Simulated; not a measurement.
# Defect calculation: V_Ga in zinc-blende GaAs

The numbers are results of PBE, PAW (plane waves to 420 eV), not measurements. A supercell of 64 sites (2×2×2 repeats of a cell of 8 atoms) was used; the energies come from a 2×2×2 shifted sampling of its zone. Site at the start: the Ga site. Finite-size correction: monopole term and site-potential alignment. Dielectric constants: PBE linear response of the host. Host gap at this level: 0.16 eV. These values are not converged in cell size to better than tenths of an eV. PBE closes or nearly closes this host's gap, so even the neutral cell can hold carriers in host bands. Spin–orbit coupling is left out. Each state is the lowest found from its start. Only charge −1 was tried in two spin states, so 0.00 in the last column says nothing for the other charges. The neutral vacancy was started only from 1 μB and charge +1 only without spin polarisation; high-spin states of both could lie lower.

Formation energies E_f are given with the Fermi level at the valence-band maximum. Chemical conditions: As-rich (Δμ(Ga) = -0.70 eV; only phases computed here count, gases as isolated molecules at 0 K); Ga-rich (Δμ(Ga) = 0.00 eV; only phases computed here count, gases as isolated molecules at 0 K). Reference phases: Ga: alpha gallium.

Charges with a result: +1, 0, −1, −2, −3. Others weren't obtained, and one of them could lie lower, also by skipping a charge.

| charge | moment (μB) | largest move off a lattice site (Å) | image correction with alignment (eV) | E_f, As-rich (eV) | E_f, Ga-rich (eV) | above the lowest spin state (eV) |
|---|---|---|---|---|---|---|
| +1† | not spin-polarised | 0.24 | -0.21 | – | – | 0.00 |
| 0† | 1.0 | 0.25 | 0.00 | 2.42 | 3.12 | 0.00 |
| −1† | 2.0 | 0.25 | 0.32 | – | – | 0.00 |
| −1† | not spin-polarised | 0.26 | 0.33 | – | – | 0.04 |
| −2† | 1.0 | 0.29 | 0.77 | – | – | 0.00 |
| −3† | not spin-polarised | 0.29 | 1.35 | – | – | 0.00 |

† Not settled in this cell, so no level is given: charge +1: a level filled in part, carriers not clearly localised, level within 0.1 eV of a band edge or past it; charge 0: a level filled in part, carriers not clearly localised, level within 0.1 eV of a band edge or past it; charge −1: a level filled in part, carriers not clearly localised, level within 0.1 eV of a band edge or past it; charge −2: a level filled in part, carriers not clearly localised, level within 0.1 eV of a band edge or past it; charge −3: level within 0.1 eV of a band edge or past it.

All states together cost very roughly 7 core-hours.
